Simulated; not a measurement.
The starting structures come from a database of crystals and need not be the phases stable at ambient conditions.

 Where the default PAW files enter, the runs use the earlier of the program's two default sets.

Crystal: Zn(GaSe2)2 (I-4, not sure to be the ambient phase, 7 atoms a cell, 24.2 Å³ an atom); both levels run on this one cell.

Complex bands along the normal of (001) by the program (plane waves, PAW, no spin-orbit coupling). r2SCAN gives a gap of 2.04 eV and a slowest mid-gap decay of 0.155 1/Å.

**Question.** What does PBE give on the same cell, and what does that do to the current through 2 nm?

**Answer.** Gap 1.54 eV, κ = 0.126 1/Å. The mid-gap transmission through 2 nm changes by exp(2 × 20 × (0.155 − 0.126)) = a factor of 3.2 against r2SCAN.

The program is a quantum-chemistry and plane-wave code.
